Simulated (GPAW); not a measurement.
A self-consistent single point of BiIO (P4/nmm, 6 atoms in the cell) with GPAW.

Computed with PBEsol, GPAW PAW datasets PBEsol (made by gpaw-setup) (plane waves; GPAW).

The change in words: lattice scaled by 0.98. Reference geometry:
```yaml
crystal:
  lattice:
    - [4.07789, 0.00000, 0.00000]
    - [0.00000, 4.07789, 0.00000]
    - [0.00000, 0.00000, 9.78155]
  atoms:
    - { symbol: Bi, position: [0.00000, 0.50000, 0.87329] }
    - { symbol: Bi, position: [0.50000, 0.00000, 0.12671] }
    - { symbol: I, position: [0.50000, 0.00000, 0.68049] }
    - { symbol: I, position: [0.00000, 0.50000, 0.31951] }
    - { symbol: O, position: [0.00000, 0.00000, 0.00000] }
    - { symbol: O, position: [0.50000, 0.50000, 0.00000] }
```

Reference input (self-consistent single point, DFT PBEsol, plane waves, GPAW PAW datasets PBEsol (made by gpaw-setup)): mode = pw; ecut = 950 eV; xc = PBEsol; kpts = 5 5 3; mesh shift (steps) = 0 0 0; occupations.name = fixed-uniform; nbands = -6; convergence.forces = 0.001 eV/Å; convergence.bands = -4; symmetry.symmorphic = false; symmetry.tolerance = 0.0005; maxiter = 100. This run's input differs from it in these lines:

```diff
@@ -5,11 +5,11 @@
 atoms = Atoms(['Bi', 'Bi', 'I', 'I', 'O', 'O'],
-              cell=[[4.077887, 0.000000, 0.000000],
-                    [0.000000, 4.077887, 0.000000],
-                    [0.000000, 0.000000, 9.781549]],
-              positions=[[0.000000, 2.038943, 8.542129],
-                         [2.038943, 0.000000, 1.239420],
-                         [2.038943, 0.000000, 6.656246],
-                         [0.000000, 2.038943, 3.125303],
+              cell=[[3.996329, 0.000000, 0.000000],
+                    [0.000000, 3.996329, 0.000000],
+                    [0.000000, 0.000000, 9.585918]],
+              positions=[[0.000000, 1.998164, 8.371286],
+                         [1.998164, 0.000000, 1.214632],
+                         [1.998164, 0.000000, 6.523121],
+                         [0.000000, 1.998164, 3.062797],
                          [0.000000, 0.000000, 0.000000],
-                         [2.038943, 2.038943, 0.000000]],
+                         [1.998164, 1.998164, 0.000000]],
               pbc=True)
```

Output (repeated stretches shortened):

```
     iter     time        total  log10-change:
                         energy   eigst   dens  force
iter:   1 --:--:--   -34.279425   -0.15
iter:   2 --:--:--   -33.081255   -1.33  -1.08
iter:   3 --:--:--   -30.801751   -1.09  -1.13
iter:   4 --:--:--   -30.681106   -2.23  -1.40
iter:   5 --:--:--   -30.771420   -2.07  -1.54
iter:   6 --:--:--   -30.592693   -2.41  -1.62
iter:   7 --:--:--   -30.593013   -2.94  -1.87
iter:   8 --:--:--   -30.591483c  -4.21  -2.29
iter:   9 --:--:--   -30.587029c  -3.78  -2.41
iter:  10 --:--:--   -30.586931c  -4.56  -2.77
iter:  11 --:--:--   -30.586896c  -5.94  -3.06
   [... lines left out ...]
iter:  21 --:--:--   -30.586984c  -6.83  -3.83
iter:  22 --:--:--   -30.586983c  -7.77c -3.99
iter:  23 --:--:--   -30.586983c  -6.81  -4.04c
iter:  24 --:--:--   -30.586982c  -8.24c -4.14c
iter:  25 --:--:--   -30.586983c  -7.63c -4.15c -2.08
iter:  26 --:--:--   -30.586983c  -8.26c -4.24c -2.58
iter:  27 --:--:--   -30.586984c  -8.44c -4.26c -2.56
iter:  28 --:--:--   -30.586983c  -7.41c -4.29c -1.74
iter:  29 --:--:--   -30.586983c  -8.41c -4.66c -2.76
iter:  30 --:--:--   -30.586983c  -8.70c -4.64c -2.58
iter:  31 --:--:--   -30.586983c  -9.01c -4.76c -2.64
iter:  32 --:--:--   -30.586983c  -8.93c -4.84c -3.22c
Converged after 32 iterations.

Dipole moment: (-0.000011, -0.000011, -0.000000) |e|*Ang

Energy contributions relative to reference atoms: (reference = -1560375.726895)

Kinetic:        +65.669984
Potential:      -62.402205
External:        +0.000000
XC:             -31.003709
Entropy (-ST):   +0.000000
Local:           -2.851052
SIC:             +0.000000
--------------------------
Free energy:    -30.586983
Extrapolated:   -30.586983

Showing only first 2 kpts
 Kpt  Band  Eigenvalues  Occupancy
  0    26      4.01159    2.00000
  0    27      4.01159    2.00000
  0    28      5.96676    0.00000
  0    29      6.98648    0.00000

  1    26      4.16909    2.00000
  1    27      4.16909    2.00000
  1    28      5.96516    0.00000
  1    29      6.65503    0.00000

Fermi level: 5.23564

Gap: 1.459 eV
Transition (v -> c):
   [... lines left out ...]
Direct gap: 1.796 eV
   [... lines left out ...]
  0 Bi    0.00000    0.00000   -0.12942
  1 Bi    0.00000    0.00000    0.12942
  2 I     0.00000    0.00000    0.08568
  3 I     0.00000    0.00000   -0.08568
  4 O     0.00000    0.00000    0.00000
  5 O     0.00000    0.00000    0.00000

Stress tensor:
     0.005763     0.000000     0.000000
     0.000000     0.005763     0.000000
     0.000000     0.000000     0.003389
Stress (GPa, Voigt): [0.9234 0.9234 0.543  0.     0.     0.    ]
```

The run converged in 32 iterations. GPAW prints stress with tension positive. Against the reference run the free energy falls by 27.0 meV/atom, the largest force goes from 0.455 to 0.129 eV/Å and the gap on the mesh goes from 1.335 to 1.459 eV.

The starting cell comes from a database of computed structures (which also holds hypothetical and non-ambient phases and stackings), without a prior relaxation at this level. Its lattice was rescaled by a random factor within 2.5 % of one. For this run, on top of that: lattice scaled by 0.98. Spin-orbit coupling is off.

Cost on one core of a shared machine: roughly 3 min.
